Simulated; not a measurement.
Consider C in the diamond structure (space group Fd-3m, No. 227; a = 3.554 Å).

Modification: cell and atoms relaxed at a pressure of 100 GPa.

Levels (PAW): PBEsol (420 eV, no spin-orbit coupling); PBEsol+SOC (420 eV, with spin-orbit coupling).

The geometry is relaxed with PBEsol.

PBEsol smallest direct gap: 6.03 eV
PBEsol lowest conduction level above the VBM at special points: X 4.97 eV; K 5.97 eV; U 5.97 eV; Γ 6.03 eV
PBEsol valence-band top at Γ: 0.00, 0.00, 0.00 eV

Question: How does going to PBEsol+SOC change the smallest direct gap, lowest conduction level above the VBM at special points, valence-band top at Γ and hole mass?

Answer: The smallest direct gap falls by 0.01 eV (6.03 eV → 6.02 eV); the lowest conduction level above the VBM at special points changes from X 4.97 eV; K 5.97 eV; U 5.97 eV; Γ 6.03 eV to X 4.97 eV; K 5.96 eV; U 5.96 eV; Γ 6.02 eV; the valence-band top at Γ (three highest Kramers pairs, from the VBM) goes from 0.00, 0.00, 0.00 eV to 0.00, 0.00, -0.01 eV; the hole mass (degenerate bands, along [100]) comes out as 0.26, 0.42 mₑ (at Γ). The threefold valence maximum splits by Δso ≈ 14 meV.

Single points use the geometry relaxed with PBEsol. The spin-orbit shifts are approximate. Load acts through the strain it causes; cell and atoms are relaxed under it. Effective masses come from finite differences of ±0.01 Å⁻¹. No phonon test of stability was made. No other phases were tried under pressure.
